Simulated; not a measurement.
Consider a (001) superlattice of 17 double layers of AlP and 1 of GaP (both in the zinc blende type), in-plane lattice that of Si; the cell holds Al17P18Ga1.

The numbers are results of PBE (plane waves to 420 eV, PAW), not measurements. Spin–orbit coupling is left out; PBE gaps are too small against experiment. Its k-point mesh 6×6×1, Fermi–Dirac width 0.01 eV.

**Question.** Predict its period and gap.

**Answer.** 
- period: 49.86 Å
- in-plane lattice vector: 3.869 Å
- strain of bulk AlP held on this lattice, in plane and along the normal: -0.66 %, then +0.60 %
- strain of bulk GaP held on this lattice, in plane and along the normal: -0.63 %, then +0.53 %
- PBE gap of the superlattice over the mesh and listed points off it: 1.54 eV
